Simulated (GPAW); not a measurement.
Worked example: self-consistent single point of BaS₃ (P-42_1m, 8 atoms in the cell) in GPAW.

Level of theory: LDA (Perdew-Wang 92), GPAW PAW datasets LDA (gpaw-data 1.0.1) (plane waves; GPAW).

```
CELL_PARAMETERS angstrom
      6.95196     0.00000     0.00000
      0.00000     6.95196     0.00000
      0.00000     0.00000     4.21601
ATOMIC_POSITIONS crystal
  Ba 0.50000 0.50000 0.00000
  Ba 0.00000 0.00000 0.00000
  S  0.67788 0.82212 0.47519
  S  0.82212 0.32212 0.52481
  S  0.32212 0.17788 0.47519
  S  0.17788 0.67788 0.52481
  S  0.50000 0.00000 0.21151
  S  0.00000 0.50000 0.78849
```

Reference input (self-consistent single point, DFT PBEsol, plane waves, GPAW PAW datasets PBEsol (made by gpaw-setup)): mode = pw; ecut = 550 eV; xc = PBEsol; kpts = 3 3 5; mesh shift (steps) = 0 0 0; occupations.name = fermi-dirac; occupations.width = 0.05 eV; nbands = -6; convergence.forces = 0.001 eV/Å; convergence.bands = -4; symmetry.symmorphic = false; symmetry.tolerance = 0.0005. This run's input differs from it in these lines:

```diff
@@ -19,3 +19,3 @@
 calc = GPAW(mode={'name': 'pw', 'ecut': 550},
-            xc='PBEsol',
+            xc='LDA',
             kpts=(3, 3, 5),
```

Its files differ too (potentials: GPAW PAW datasets LDA (gpaw-data 1.0.1)).

The program printed (abridged):

```
     iter     time        total  log10-change:
                         energy   eigst   dens  force
iter:   1 --:--:--   -41.939047   +0.26
iter:   2 --:--:--   -42.077139   -0.89  -1.07
iter:   3 --:--:--   -41.692351   -1.33  -1.12
iter:   4 --:--:--   -41.641360   -1.49  -1.28
iter:   5 --:--:--   -41.514196   -2.06  -1.57
iter:   6 --:--:--   -41.516560   -2.84  -2.16
iter:   7 --:--:--   -41.517931c  -3.01  -2.21
iter:   8 --:--:--   -41.508609c  -3.21  -2.24
iter:   9 --:--:--   -41.508363c  -4.32  -2.75
iter:  10 --:--:--   -41.508954c  -3.91  -2.79
iter:  11 --:--:--   -41.507969c  -4.22  -2.74
   [... 6 lines left out ...]
iter:  18 --:--:--   -41.507750c  -6.56  -3.69
iter:  19 --:--:--   -41.507749c  -7.30  -3.84
iter:  20 --:--:--   -41.507749c  -7.30  -3.87
iter:  21 --:--:--   -41.507749c  -7.18  -3.93
iter:  22 --:--:--   -41.507748c  -7.23  -4.00c
iter:  23 --:--:--   -41.507748c  -8.24c -4.05c
iter:  24 --:--:--   -41.507748c  -7.80c -4.11c -2.42
iter:  25 --:--:--   -41.507748c  -8.17c -4.20c -2.47
iter:  26 --:--:--   -41.507748c  -7.67c -4.30c -2.10
iter:  27 --:--:--   -41.507748c  -8.35c -4.36c -3.10c
Converged after 27 iterations.

Dipole moment: (-0.000000, -0.000000, -0.000000) |e|*Ang

Energy contributions relative to reference atoms: (reference = -507163.050765)

Kinetic:        +25.743217
Potential:      -23.393889
External:        +0.000000
XC:             -44.215495
Entropy (-ST):   -0.000001
Local:           +0.358419
SIC:             +0.000000
--------------------------
Free energy:    -41.507748
Extrapolated:   -41.507748

Showing only first 2 kpts
 Kpt  Band  Eigenvalues  Occupancy
  0    26      5.69388    1.99999
  0    27      5.69388    1.99999
  0    28      6.97552    0.00000
  0    29      7.00597    0.00000

  1    26      5.43507    2.00000
  1    27      5.43507    2.00000
  1    28      6.97463    0.00000
  1    29      7.49192    0.00000

Fermi level: 6.32547

Gap: 1.281 eV
Transition (v -> c):
   [... lines left out ...]
Direct gap: 1.282 eV
   [... lines left out ...]
  2 S     0.13355   -0.13355    0.08998
  3 S    -0.13355   -0.13355   -0.08998
  4 S    -0.13355    0.13355    0.08998
  5 S     0.13355    0.13355   -0.08998
  6 S     0.00000   -0.00000   -0.16847
  7 S     0.00000    0.00000    0.16847

Stress tensor:
     0.020697     0.000000     0.000000
     0.000000     0.020697     0.000000
     0.000000     0.000000     0.020883
Stress (GPa, Voigt): [3.316  3.316  3.3459 0.     0.     0.    ]
```

The run converged in 27 iterations. GPAW prints stress with tension positive. Against the reference run the pressure goes from -1.72 to -3.33 GPa, the largest force goes from 0.266 to 0.209 eV/Å and the gap on the mesh goes from 1.333 to 1.281 eV.

The starting cell comes from a database of computed structures (which also holds hypothetical and non-ambient phases and stackings), without a prior relaxation at this level. With a pressure of about -3 GPa the cell is away from its equilibrium volume at this level.

Cost on one core of a shared machine: roughly 70 s.
